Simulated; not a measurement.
Take C in the diamond structure (space group Fd-3m, No. 227) as the base.

```xyz
2
Lattice="0.0000 1.7801 1.7801 1.7801 0.0000 1.7801 1.7801 1.7801 0.0000" Properties=species:S:1:pos:R:3 pbc="T T T"
C      1.7801     1.7801     1.7801
C      2.6702     2.6702     2.6702
```

Computed with Kohn–Sham DFT with the r2SCAN functional, run with PAW and 500 eV plane waves, scalar-relativistic without spin-orbit coupling.

One change was made to it. Results:

The shortest interatomic distance rises by 0.905 Å to 2.446 Å; the density increases by 3.53 g/cm³ to 7.07 g/cm³; the space group remains Fd-3m (No. 227).

### Question
Which change produced these results?
A) C → Ru
B) C → B
C) C → Mo

### Answer
C, C → Mo. For comparison, the shortest interatomic distance in the other runs: C → Ru gives 2.344 Å; C → B gives 1.755 Å.

Stability against distortions to lower symmetry was not tested. As relaxed here, Mo, Ru and B are hypothetical phases, not in the database extracts checked. The final runs are not spin-polarised.
